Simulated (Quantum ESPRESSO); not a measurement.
# Several settings converged on W (Im-3m, 1 atom in the cell)

```
CELL_PARAMETERS angstrom
     -1.57210     1.57210     1.57210
      1.57210    -1.57210     1.57210
      1.57210     1.57210    -1.57210
ATOMIC_POSITIONS crystal
  W  0.00000 0.00000 0.00000
```

Base method: PBE, SSSP 1.1.2 efficiency (PBE) pseudopotentials (plane waves; Quantum ESPRESSO).

Base settings: ecutwfc = 40 Ry; ecutrho = 320 Ry; occupations = smearing; smearing = fermi-dirac; degauss = 0.0073499 Ry; potentials = {W: W_pbe_v1.2.uspp.F.UPF}; K_POINTS = automatic 13 13 13 0 0 0; conv_thr = 1e-11 Ry; mixing_beta = 0.7.

The count of work is k-points × plane waves × bands × iterations; it is no time. 

**The wavefunction cutoff, with the SSSP precision set**

Level: DFT, PBE, plane waves, SSSP 1.1.2 precision (PBE) pseudopotentials.

Moved along: ecutrho.

The second cell is the first with its lattice scaled by 0.98.

The mesh stays at the base's, so the ladder's end is converged at best in this setting alone.

Only quantities that move along the ladder and can be compared are tabulated.

```tsv
ecutwfc	free energy less the last step's (meV/atom)	energy of the compressed cell less the first (meV/atom)	pressure (GPa)	count of work / last
22 Ry	630.38	133.37	-26.06	0.085
35 Ry	161.88	137.38	8.81	0.17
42 Ry	61.03	137.86	9.29	0.25
50 Ry	13.79	137.55	11.79	0.36
75 Ry	3.45	137.47	12.19	0.65
100 Ry	0.00	137.54	12.42	1.0
```

Coarsest ecutwfc that holds the energy of the compressed cell less the first within 1 meV/atom of the last step, with all finer ones: 35 Ry, at 0.17 of the last step's count of work; the step before is off by 4.2 meV/atom.

Coarsest ecutwfc that holds the free energy within 5 meV/atom: not settled: the last two steps still differ by 3.4 meV/atom, over half the tolerance, so the ladder does not show it.

Coarsest ecutwfc that holds the pressure within 0.5 GPa of the last step, with all finer ones: 75 Ry; the step before is off by 0.63 GPa.

At the lowest cutoff the pressure lies 38.5 GPa under the last step's, the usual sign of Pulay stress in an incomplete plane-wave basis.

**The density cutoff**

The mesh stays at the base's, so the ladder's end is converged at best in this setting alone.

Only quantities that move along the ladder and can be compared are tabulated.

```tsv
ecutrho	free energy less the last step's (meV/atom)
80 Ry	-2.73
120 Ry	-0.83
160 Ry	-0.06
200 Ry	-0.01
240 Ry	-0.03
320 Ry	-0.02
400 Ry	0.00
480 Ry	0.00
640 Ry	0.00
```

Coarsest ecutrho that holds the free energy within 0.5 meV/atom of the last step, with all finer ones: 160 Ry; the step before is off by 0.83 meV/atom.

On the base run: the starting cell has typed, rounded lattice constants, without a prior relaxation at this level. Its lattice was rescaled by up to half a per cent. Spin polarisation is off. In the base run, with a pressure of about 9 GPa the cell is away from its equilibrium volume at this level.
